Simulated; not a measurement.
Functionals compared on F on monolayer 1H MoS2, one in a 3x3 cell, started at the site 'top S', in the program (plane waves, PAW). The structure was relaxed with PBE; the other rows are single points on it, each with its references at the same level. Cutoff 420 eV (500 eV for r2SCAN). The points keep PBE's geometry, so the relaxation of a polaron and the settling of charge on one site are left out. All four functionals used the same mesh, 2x2x1.

Host crystal: monolayer 1H MoS2, with a band gap (PBE, scalar-relativistic without spin-orbit coupling).

Model: 28-atom slab, 2x2x1 mesh, Fermi-Dirac 0.01 eV, dipole correction, 1 atoms held, the rest relaxed; held to the part of the start's symmetry that mesh and held atoms allow; spin-polarised, ending with about 1.0 μB a cell; orders that need a larger cell were not tried, no spin-orbit, no U, no dispersion correction. It is one chosen start, not shown to be the lowest state of the adsorbate. These notes are the PBE run's. r2SCAN: The program's check for a lower electronic state was not made. HSE06: The program's check for a lower electronic state was not made. Adsorption energies are against ½ F2(g). A negative adsorption energy means that the adsorbate is more stable on the surface than in its reference.

| functional | adsorption energy (eV) | magnetic moment of the cell (μB) |
|---|---|---|
| PBE | -0.46 | 1.00 |
| RPBE | -0.35 | 1.00 |
| r2SCAN | -0.43 | 1.00 |
| HSE06 | -0.24 | 1.00 |

The program is an electronic-structure code.
